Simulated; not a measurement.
A periodic model of molten Zr6Si16O44: The frame is taken from the liquid, at a set temperature of 3300 K (mean kinetic temperature of the stretch 3162 K), run with the CHGNet potential and a short-range wall. O atoms were pushed apart under 1.9 Å during the dynamics, to hinder bonds among them. The volume is set by the preparation, not predicted. It is a model cell: composition and starting density were chosen by hand, and all elements were melted together. The stretch lasted under a few ps.

```yaml
crystal:
  lattice:
    - [9.72967, 0.00000, 0.00000]
    - [0.00000, 9.72967, 0.00000]
    - [0.00000, 0.00000, 9.72967]
  atoms:
    - { symbol: Zr, position: [0.04029, 0.43720, 0.93504] }
    - { symbol: Zr, position: [0.76245, 0.21030, 0.93932] }
    - { symbol: Zr, position: [0.98593, 0.14524, 0.58647] }
    - { symbol: Zr, position: [0.00944, 0.41197, 0.32009] }
    - { symbol: Zr, position: [0.61172, 0.96120, 0.23403] }
    - { symbol: Zr, position: [0.40272, 0.04992, 0.63615] }
    - { symbol: Si, position: [0.05205, 0.80357, 0.92286] }
    - { symbol: Si, position: [0.65001, 0.51505, 0.78459] }
    - { symbol: Si, position: [0.95433, 0.04883, 0.21363] }
    - { symbol: Si, position: [0.56758, 0.62609, 0.03220] }
    - { symbol: Si, position: [0.18074, 0.81749, 0.66550] }
    - { symbol: Si, position: [0.17838, 0.10309, 0.99085] }
    - { symbol: Si, position: [0.00958, 0.76762, 0.34197] }
    - { symbol: Si, position: [0.86557, 0.41358, 0.61281] }
    - { symbol: Si, position: [0.73458, 0.87192, 0.48757] }
    - { symbol: Si, position: [0.29436, 0.43568, 0.20776] }
    - { symbol: Si, position: [0.59913, 0.22597, 0.49458] }
    - { symbol: Si, position: [0.25551, 0.12811, 0.30092] }
    - { symbol: Si, position: [0.34646, 0.54959, 0.80564] }
    - { symbol: Si, position: [0.67346, 0.38884, 0.24339] }
    - { symbol: Si, position: [0.47063, 0.18222, 0.05665] }
    - { symbol: Si, position: [0.88646, 0.90294, 0.77876] }
    - { symbol: O, position: [0.28140, 0.60831, 0.26102] }
    - { symbol: O, position: [0.42188, 0.07395, 0.22024] }
    - { symbol: O, position: [0.61737, 0.53246, 0.17223] }
    - { symbol: O, position: [0.68300, 0.38333, 0.86992] }
    - { symbol: O, position: [0.16729, 0.92613, 0.96957] }
    - { symbol: O, position: [0.75651, 0.83008, 0.64911] }
    - { symbol: O, position: [0.02037, 0.13795, 0.36817] }
    - { symbol: O, position: [0.04539, 0.88474, 0.20882] }
    - { symbol: O, position: [0.04530, 0.84925, 0.77532] }
    - { symbol: O, position: [0.81726, 0.42902, 0.31030] }
    - { symbol: O, position: [0.08134, 0.64382, 0.98109] }
    - { symbol: O, position: [0.87437, 0.36048, 0.05022] }
    - { symbol: O, position: [0.89238, 0.06237, 0.75334] }
    - { symbol: O, position: [0.14886, 0.10783, 0.15825] }
    - { symbol: O, position: [0.95360, 0.34995, 0.75640] }
    - { symbol: O, position: [0.89101, 0.82885, 0.93474] }
    - { symbol: O, position: [0.50838, 0.56234, 0.71467] }
    - { symbol: O, position: [0.04378, 0.82613, 0.53223] }
    - { symbol: O, position: [0.15523, 0.11752, 0.67390] }
    - { symbol: O, position: [0.57924, 0.78461, 0.09085] }
    - { symbol: O, position: [0.23335, 0.42456, 0.77243] }
    - { symbol: O, position: [0.13372, 0.41651, 0.12982] }
    - { symbol: O, position: [0.54519, 0.35839, 0.39092] }
    - { symbol: O, position: [0.68202, 0.64275, 0.89655] }
    - { symbol: O, position: [0.28106, 0.92629, 0.72090] }
    - { symbol: O, position: [0.59840, 0.83298, 0.41684] }
    - { symbol: O, position: [0.42412, 0.36859, 0.13749] }
    - { symbol: O, position: [0.57242, 0.16737, 0.66531] }
    - { symbol: O, position: [0.56407, 0.10241, 0.40635] }
    - { symbol: O, position: [0.26646, 0.28619, 0.32612] }
    - { symbol: O, position: [0.75621, 0.53693, 0.62658] }
    - { symbol: O, position: [0.78221, 0.27936, 0.54150] }
    - { symbol: O, position: [0.08163, 0.23811, 0.95796] }
    - { symbol: O, position: [0.02077, 0.36033, 0.52040] }
    - { symbol: O, position: [0.66578, 0.23435, 0.15484] }
    - { symbol: O, position: [0.84481, 0.79231, 0.38539] }
    - { symbol: O, position: [0.78900, 0.01467, 0.46605] }
    - { symbol: O, position: [0.04779, 0.60878, 0.36780] }
    - { symbol: O, position: [0.82755, 0.05109, 0.10121] }
    - { symbol: O, position: [0.28341, 0.04645, 0.45110] }
    - { symbol: O, position: [0.40382, 0.59723, 0.95660] }
    - { symbol: O, position: [0.25509, 0.69690, 0.73043] }
    - { symbol: O, position: [0.34066, 0.11815, 0.94218] }
    - { symbol: O, position: [0.56491, 0.17647, 0.94619] }
```

Method: PBE, scalar-relativistic without spin-orbit coupling (plane waves to 420 eV, PAW). Sampling: the zone centre alone; Fermi-Dirac width 0.1 eV; no spin polarisation.

Question: What static pressure (without the ions' kinetic part) does the frame have on this sampling and cutoff?

Answer: -3.07 GPa

Question: What forces act on the atoms?

Answer: 
```csv
atom,Fx,Fy,Fz
Zr1,0.59,-0.77,0.21
Zr2,3.22,3.08,1.74
Zr3,1.14,0.89,-1.25
Zr4,2.43,0.60,-1.05
Zr5,-1.16,-1.92,2.15
Zr6,-2.92,1.93,-3.25
Si7,4.54,-3.95,10.56
Si8,1.18,3.68,-2.17
Si9,3.59,-1.34,2.25
Si10,0.06,1.38,0.43
Si11,-5.04,-0.21,-4.69
Si12,0.25,-0.69,-2.29
Si13,-1.52,1.66,3.33
Si14,1.48,-3.06,0.23
Si15,3.16,-3.80,2.15
Si16,-2.28,3.99,2.02
Si17,3.60,4.08,1.98
Si18,1.33,-2.09,1.49
Si19,-0.55,0.61,-2.92
Si20,-4.08,-0.51,0.31
Si21,-10.08,2.89,9.82
Si22,-5.52,-2.65,-2.79
O23,1.48,-5.09,-1.13
O24,-0.36,0.60,-3.78
O25,0.13,0.22,-1.89
O26,-0.26,-1.17,-0.87
O27,-1.67,0.97,0.21
O28,2.15,0.90,3.89
O29,-1.23,-0.92,-3.31
O30,-2.25,-0.42,2.64
O31,1.47,0.29,-8.28
O32,-0.31,-0.06,0.47
O33,-0.66,2.00,-1.83
O34,-0.17,-0.49,-1.20
O35,-1.99,0.65,2.26
O36,-0.14,-0.42,1.96
O37,-2.66,0.95,-1.29
O38,-3.50,1.75,-0.32
O39,-3.27,-1.47,0.40
O40,3.92,0.04,0.03
O41,-0.27,1.13,-0.83
O42,-0.03,2.48,1.91
O43,1.60,2.28,2.27
O44,0.98,0.09,1.96
O45,3.17,-0.39,0.05
O46,-1.11,-1.61,0.94
O47,3.64,1.62,0.75
O48,-3.60,0.50,-2.93
O49,1.31,-3.88,-3.28
O50,-1.42,0.79,-1.68
O51,-0.73,-3.29,-0.98
O52,-0.79,3.39,-0.23
O53,0.07,-0.40,2.46
O54,-1.42,-0.24,0.44
O55,1.26,-4.00,-0.89
O56,-1.41,1.51,0.23
O57,-1.01,1.04,0.99
O58,1.53,-1.75,-2.46
O59,2.51,5.84,-0.93
O60,-0.92,-0.13,-1.11
O61,1.24,-0.54,1.60
O62,0.71,0.14,-0.95
O63,1.69,-0.10,1.19
O64,1.86,-5.44,1.45
O65,-0.21,1.11,2.27
O66,7.25,-2.25,-8.48
```
(forces in eV/Å)
